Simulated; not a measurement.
```xyz
10
Lattice="3.0651 0.0000 0.0000 -1.5326 2.6545 0.0000 0.0000 0.0000 30.7520" Properties=species:S:1:pos:R:3 pbc="T T T"
O      0.0000     1.7697     9.2215
Ga     1.5326     0.8848     9.9136
O      1.5326     0.8848    11.7141
Ga     0.0000     0.0000    13.0049
O      0.0000     1.7697    13.7403
O      0.0000     1.7697    16.9150
Ga     1.5326     0.8848    17.5943
O      1.5326     0.8848    19.3952
Ga     0.0000     0.0000    20.6870
O      0.0000     1.7697    21.4180
```

Methods: PBE+D3(BJ) (plane waves to 420 eV, PAW); r2SCAN (plane waves to 500 eV, PAW); PBE+D3(BJ) with spin-orbit coupling (plane waves to 420 eV, PAW); HSE06 (plane waves to 420 eV, PAW). Geometries and values that name no level are of the first. Values not marked SOC have no spin–orbit coupling; PBE gaps are too small against experiment. Its k-point mesh 12×12×1, Fermi–Dirac width 0.01 eV. HSE06 ran on meshes of its own (9×9×1); its edges and gaps are taken over the mesh and over extra points off it, mostly where PBE has its edges. A dipole correction is on.

Task: Name the layers and their stacking, and give its binding and gap.

Result: 2 layers of Ga2O3-ML, started at parallel, no shift (facing O atop O, which symmetry holds and which is mostly a maximum against sliding; Ga2O3-ML a predicted or substrate-bound sheet, here free).
| Property | Result |
|---|---|
| step of the vacuum level across the stack (top less bottom) | +4.24 eV |
| interaction energy of the frozen layers | -16.5 meV/Å² |
| interaction energy without the D3 term at this geometry | +1.3 meV/Å² |
| interaction energy at r2SCAN, without a dispersion term, at this geometry | -1.8 meV/Å² |
| r2SCAN gap over the mesh and listed points off it | -0.29 eV |
| PBE gap over the mesh and listed points off it | closed |
| HSE06 gap at the same geometry | 0.03 eV |
| PBE+SOC gap at the same geometry | closed or nearly so |
